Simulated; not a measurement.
**Sb2Te3 (1×1) on MgI2 (1×1), started at antiparallel, no shift (MgI2 octahedral (1T); facing atoms over hollows or bridges; layers strained to one cell)**

Methods: PBE+D3(BJ) (plane waves to 420 eV, PAW); HSE06 (plane waves to 420 eV, PAW). Geometries and values that name no level are of the first. No spin–orbit coupling; with elements this heavy it can move edges by tenths of an eV. Its k-point mesh 9×9×1, Fermi–Dirac width 0.01 eV. HSE06 ran on meshes of its own (6×6×1); its edges and gaps are taken over the mesh and over extra points off it, mostly where PBE has its edges. A dipole correction is on.

```
Property                                                                                                                                    Result
---------------------------------------------------------------------------------------------------  ---------------------------------------------
gap between facing atomic planes                                                                                                            3.32 Å
step of the vacuum level across the stack (top less bottom)                                                                               +0.12 eV
interaction energy of the frozen layers                                                                                               -17.3 meV/Å²
interaction energy without the D3 term at this geometry                                                                                +2.4 meV/Å²
PBE gap over the mesh and listed points off it                                                       1.07 eV, indirect (lowest direct gap 1.10 eV)
valence and conduction edges under the vacuum level of the lower face                                                             4.64 and 3.57 eV
HSE06 gap at the same geometry                                                                                                             1.32 eV
valence and conduction offsets, upper less lower, from the shift of the potential inside the sheets                             +1.72 and -0.87 eV
pair of offsets from the separate layers' vacuum levels                                                                         +1.58 and -1.01 eV
alignment                                                                                                                      type I (straddling)
```

```
CELL_PARAMETERS angstrom
      4.13330     0.00000     0.00000
     -2.06665     3.57955     0.00000
      0.00000     0.00000    31.90000
ATOMIC_POSITIONS crystal
  I  0.66667 0.33333 0.27713
  Mg 0.00000 0.00000 0.32979
  I  0.33333 0.66667 0.38235
  Te 0.66667 0.33333 0.48647
  Sb 0.33333 0.66667 0.54169
  Te 0.00000 0.00000 0.60523
  Sb 0.66667 0.33333 0.66886
  Te 0.33333 0.66667 0.72416
```
